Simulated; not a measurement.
Take Ir in the fcc (Cu type) structure (space group Fm-3m, No. 225; a = 3.872 Å; relaxed with 0.1 eV smearing) as the base. Axes: x, y, z lie along the cube axes.

Calculations: Kohn–Sham DFT with the PBE functional, run with PAW and 420 eV plane waves, spin-orbit coupling left out.

It is then changed as follows: biaxial strain +0.42 %, plane normal [111], relaxed out of plane (Cartesian); in-plane vectors clamped, the third vector and the atoms free.

Question: How does this affect the out-of-plane strain?

Answer: The out-of-plane strain comes out as -0.21 %.

Question: Estimate the effect on the energy relative to the base.

Answer: The energy rises by 1.2 meV/atom.

Question: Estimate the effect on the in-plane stress.

Answer: The mean in-plane stress (compression positive) comes out as -3.2 GPa.

Whether these cells are dynamically stable was not tested. All final runs are without spin polarisation.
